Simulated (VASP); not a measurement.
CsPbBr3: stress against strain

CsPbBr3 (cubic perovskite, Pm-3m, 43.312 Å³/atom and stress up to 0.03 GPa in the relaxed cell, cube axes along x, y and z) under an equal strain ε along x and y, with z held. PBE in VASP (plane waves, PAW), 480 eV, 6×6×6 Γ-centred mesh, Gaussian smearing 0.05 eV; ions are relaxed, or left where forces stay under 0.02 eV/Å, within the symmetry of each cell. Against the start cell, which lies near the measured one, the relaxed cell differs by 7.1 % in volume; the values below rest on it. Stress is positive for a compressed cell.

Here s stands for strain and y for stress xx.

```
strain (%)  stress xx (GPa)
----------  ---------------
-3.00                     ?
-1.50                  0.78
-1.00                  0.49
-0.50                  0.22
0.00                  -0.03
0.50                  -0.27
1.00                  -0.49
1.50                  -0.69
```

Q: Using a straight line, estimate the missing y at s = -3.00 from the other rows, showing the fit.

A: Means: s 0, y 0.001. About the means, the sum of products is -3.4300 and the sum of squares of s is 7.0000; the slope is their ratio. Least squares gives y = 0.001 - 0.4900·s. Residuals (row less fit): 0.044, -0.001, -0.026, -0.031, -0.026, -0.001, 0.044; standard error 0.035 (degrees of freedom: 5). The slope gives the elastic constants C11 + C12 = 49 ± 1 GPa (± standard error of the fit, which holds the terms cut off). At the withheld row, y = 0.001 - 0.4900 × (-3.0) = 1.471 GPa. The calculation gives 1.77 GPa, 0.299 GPa above the prediction (12.2 % of the range of y in the table). The row lies outside the fitted rows, so this is an extrapolation. From the scatter of the fitted rows alone, a prediction at this place has a standard error of 0.055 GPa, so the miss is 5.4 times that.

A polynomial of degree 2 through the 12 other runs of the series gives 1.75 there, so most of the miss is curvature that the fit leaves out. The primitive cell can neither tilt nor turn polar against its symmetry, as such crystals can under strain. Spin-orbit coupling is left out, which can shift these values for the heavy elements here. CsPbBr3 is here the ideal cubic form; the compound distorts at low or room temperature. Rows are the converged runs of the series near zero and its far end, less any whose ions stayed unrelaxed beside relaxed ones; series whose fitted rows scatter by over a few per cent of the range, as at a crossing or softening among them, aren't shown in this form. Most that stay on the fit to the last digits aren't either.
